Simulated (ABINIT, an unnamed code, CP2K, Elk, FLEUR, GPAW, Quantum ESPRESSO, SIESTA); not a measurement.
**Code comparison for InSb (F-43m, 2 atoms in the cell)**

Self-consistent single point, at a second geometry (lattice scaled by 0.98). First geometry:

```
CELL_PARAMETERS angstrom
      0.00000     3.34679     3.34679
      3.34679     0.00000     3.34679
      3.34679     3.34679     0.00000
ATOMIC_POSITIONS crystal
  In 0.00000 0.00000 0.00000
  Sb 0.25000 0.25000 0.25000
```

Shared settings, as the unnamed code writes them: kpoints.mp_grid.grid = 9 9 9; scf.occupations.method = fermi_dirac; scf.occupations.width = 0.1 eV. Potentials and cutoffs stand in the table.

| code | model | ΔF from the first geometry (meV/atom) | pressure (GPa) | cutoff |
|---|---|---|---|---|
| CP2K | PBE, GPW, DZVP-MOLOPT-SR-GTH basis, GTH-PBE potentials (GTH_POTENTIALS) | 6.9 | 1.76 | grid 500 Ry |
| FLEUR | PBE, all-electron FLAPW (FLEUR), scalar-relativistic valence | 3.0 | – | Kmax 3.9 1/bohr |
| Elk | PBE, all-electron FP-LAPW, Elk's shipped species files, APW+lo basis with extra local orbitals | 2.1 | – | rgkmax 7.5 |
| unnamed code | PBE, default PAW files | 2.4 | 1.35 | 420 eV |
| ABINIT | PBE, PAW (JTH v2.0 PBE PAW) | 2.7 | 0.99 | 544 eV |
| SIESTA | GGA PBE, numerical atomic orbitals DZP, PseudoDojo PBE standard norm-conserving potentials (rewritten from UPF to PSML) | 3.9 | 1.54 | grid 350 Ry |
| Quantum ESPRESSO | PBE, GBRV 1.5 ultrasoft (PBE) pseudopotentials | 2.2 | 0.95 | 40 Ry |
| GPAW | PBE, GPAW PAW datasets PBE (gpaw-data 1.0.1) | -1.5 | 1.03 | 600 eV |

A dash marks a value that a program does not give, or that is left out as unsure.

No clean gap comes from CP2K, Elk, the unnamed code, ABINIT, SIESTA, Quantum ESPRESSO and GPAW: levels at the Fermi energy touch, overlap or are partly filled at this smearing.

On the unnamed code's run: spin-orbit coupling is off.

The spread over the programs that give each value: ΔF from the first geometry within 8.4 meV/atom; pressure within 0.81 GPa.

CP2K and SIESTA use small atom-centred bases, whose incompleteness enters pressures, forces and empty levels differently from a plane-wave cutoff. FLEUR and Elk treat all electrons, but the usual bases taken here (sphere radii, linearisation, local orbitals, empty states) were not tested for convergence, so the values are no reference for the others. The unnamed code's pressure is given at a fixed set of plane waves, as the other plane-wave codes print theirs; with its correction for the finite basis it is 1.38 GPa.

The starting cell comes from a database of computed structures (which also holds hypothetical and non-ambient phases and stackings), without a prior relaxation at this level. Its lattice was rescaled by a random factor within 2.5 % of one. For this run, on top of that: lattice scaled by 0.98.

Keys are those of the unnamed code.
